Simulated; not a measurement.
A 65-atom cell of Mg interstitial in graphite, charge 0, off equilibrium (a step of a relaxation). These are PBE-D3(BJ), PAW (plane waves to 420 eV) values and carry that method's errors. 3×3×4 Γ-centred k-points, no spin polarisation. The relaxation began from host sites, with small random moves. Other starts of this defect can end lower.

```
65
Lattice="9.860 0.000 0.000 -4.930 8.539 0.000 0.000 0.000 6.750" Properties=species:S:1:pos:R:3 pbc="T T T"
C     -0.020     0.005     1.837
C      0.012    -0.035     4.975
C     -0.007     1.436     1.959
C      1.261     0.694     4.963
C     -1.258     2.151     1.855
C     -1.248     2.134     4.974
C     -1.251     3.585     1.704
C      0.007     2.864     4.970
C     -2.479     4.292     1.634
C     -2.450     4.266     5.099
C     -2.475     5.713     1.616
C     -1.219     4.980     5.101
C     -3.706     6.419     1.641
C     -3.677     6.388     5.095
C     -3.705     7.839     1.732
C     -2.448     7.101     5.089
C      2.467     0.016     1.691
C      2.494    -0.011     5.064
C      2.475     1.442     1.739
C      3.720     0.705     5.083
C      1.239     2.153     1.817
C      1.264     2.136     4.971
C      1.232     3.578     1.731
C      2.491     2.846     5.029
C     -0.006     4.293     1.712
C      0.016     4.285     5.045
C     -0.014     5.716     1.624
C      1.252     4.979     5.094
C     -1.244     6.426     1.611
C     -1.213     6.398     5.120
C     -1.239     7.844     1.614
C      0.016     7.112     5.123
C      4.918     0.019     1.608
C      4.947    -0.012     5.109
C      4.921     1.442     1.606
C      6.172     0.697     5.086
C      3.691     2.156     1.635
C      3.719     2.129     5.082
C      3.689     3.577     1.621
C      4.948     2.840     5.116
C      2.457     4.289     1.636
C      2.482     4.267     5.088
C      2.455     5.712     1.620
C      3.716     4.970     5.119
C      1.222     6.422     1.609
C      1.249     6.399     5.122
C      1.213     7.842     1.611
C      2.481     7.098     5.096
C      7.368     0.008     1.694
C      7.385    -0.030     5.051
C      7.361     1.439     1.734
C      8.613     0.690     4.967
C      6.144     2.155     1.626
C      6.179     2.125     5.090
C      6.152     3.578     1.618
C      7.405     2.846     5.056
C      4.920     4.291     1.600
C      4.946     4.256     5.123
C      4.922     5.715     1.624
C      6.177     4.972     5.125
C      3.684     6.416     1.644
C      3.713     6.390     5.098
C      3.677     7.828     1.741
C      4.951     7.095     5.043
Mg     0.003     1.379     6.612
```

Q: Which atoms (counted from 1) feel the largest forces, and how much energy is released by the end of this relaxation?

A: 
| atom | Fx | Fy | Fz | size (eV/Å) |
|---|---|---|---|---|
| Mg65 | 0.02 | 0.18 | 1.64 | 1.65 |
| C50 | 0.60 | 0.61 | -0.02 | 0.85 |
| C7 | 0.38 | -0.42 | 0.58 | 0.81 |
| C6 | 0.69 | 0.04 | -0.38 | 0.79 |
| C5 | -0.12 | 0.45 | -0.54 | 0.71 |
Relaxation lowers the energy by 0.36 eV.
